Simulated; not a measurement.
Consider the following.

```xyz
2
Lattice="0.0000 2.1100 2.1100 2.1100 0.0000 2.1100 2.1100 2.1100 0.0000" Properties=species:S:1:pos:R:3 pbc="T T T"
N      0.0000     0.0000     0.0000
Ga     2.1100     2.1100     2.1100
```

A single point on hypothetical rock salt GaAs with a change (As → N), its geometry relaxed with PBEsol.

All numbers come from PBEsol, spin-orbit coupling included, earlier PAW set. k-mesh 13×13×13 (Γ-centred); smearing 0.05 eV (Fermi–Dirac).

Task: Estimate the electron mass.

Result: 0.47 mₑ along k, 0.18 mₑ across (at X).

Single points use the geometry relaxed with PBEsol. The levels and masses belong to the bands next to the band gap. Effective masses come from finite differences of ±0.01 Å⁻¹. Along k means along the line from Γ to the band edge. Stability against distortions was not tested. The cell was made from GaAs by this change: As → N; the result is a model cell. This is not the structure that GaN has at room temperature and ambient pressure.
